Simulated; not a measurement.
```xyz
35
Lattice="3.8941 -0.0003 0.0280 0.0000 3.8942 0.0397 -1.7039 -0.6181 33.7359" Properties=species:S:1:pos:R:3 pbc="T T T"
Ga     0.1701     0.5392     4.9166
Ga     2.1026     2.5146     2.1838
Ga     0.1248     0.4750    10.4156
Ga     2.0922     2.4580     7.7000
Ga     2.0212     2.5173    13.2490
P      0.1580     2.5003     3.5589
P      2.5556     0.5805     0.8862
P      0.1347     2.4379     9.0633
P      2.1061     0.5249     6.3072
P      0.0644     1.8657    14.3704
P      2.0611     0.5374    11.8141
Ti     0.4202     0.1244    16.0728
Ti     2.0567     0.0938    23.1998
O      0.1030     0.0885    23.5272
O      0.1055     2.1081    16.0864
O      2.1257     0.1114    15.7899
O      0.1843     0.1653    18.0114
Ti     2.0773     2.0572    20.8966
Ti     0.1253     2.0730    18.6080
O      2.0959     2.0945    18.8495
O      2.0692     0.1133    21.1885
O      0.1286     2.0661    20.4519
O      2.0561     2.0433    22.8189
Ti     0.0890     0.0583    25.5080
Ti     2.1419    -0.0141    32.4527
O      0.1163    -0.0212    33.1074
O      0.0874     2.0090    25.8983
O      2.0395     0.0692    25.1504
O      0.0711     0.0423    27.4857
Ti     1.9924     1.9563    30.1798
Ti     0.0652     2.0022    27.8499
O      2.0137     1.9838    28.2607
O      1.9556     0.0051    30.5710
O      0.0509     1.9598    29.8611
O      2.0959     1.9350    32.2536
```

The first 11 atoms are the substrate (GaP-zb), the rest the film (TiO2-ana).

Values marked by level come from PBE (plane waves to 420 eV, PAW); HSE06 (plane waves to 420 eV, PAW). Geometries and values that name no level are of the first. No spin–orbit coupling; PBE gaps are too small against experiment. Its k-point mesh 6×6×1, Fermi–Dirac width 0.05 eV. HSE06 ran on meshes of its own (6×6×6, 4×4×2); its edges and gaps are taken over the mesh and over extra points off it, mostly where PBE has its edges.

Problem. Describe the bonding at the interfaces and give the band alignment.

Solution. A periodic stack without vacuum, anatase TiO2 (0 0 1) on zinc-blende GaP (0 0 1) (film strained to the substrate, faces as cut): substrate slab Ga5P6, film Ti8O16, surface cells [[1, 0], [1, 1]] and [[0, 1], [-1, 0]], film strained by +2.5 and +2.5 %, faces P/P and O/O as cut (like faces can put a slab off its formula).
The interface area is 15.2 Å², the period is 33.75 Å and the gaps between the outermost planes at the two interfaces is 1.42 and 1.51 Å. The P–Ti contacts across the interfaces within 1.22 times the sum of covalent radii is 3, mean 2.59 Å. The O–P contacts across the interfaces within 1.22 times the sum of covalent radii is 2, mean 1.71 Å, the Fermi level over the substrate's valence edge (PBE) is +1.18 eV and the valence offset, film less substrate (PBE) comes out as -1.42 eV. The conduction offset (PBE) is -1.07 eV and the valence offset, film less substrate (HSE06 edges on the PBE line-up) is -1.98 eV. The conduction offset (HSE06 edges on the PBE line-up) is -0.95 eV and the spin-polarised check at this geometry is keeps a moment, energy 0.00 eV. On this PBE line-up the Fermi level lies above the film's conduction edge, so the film holds electrons and the stack is metallic: the offsets belong to this stack, whose P/P substrate slab is off its formula (the O/O film is on it), not to an insulating interface.
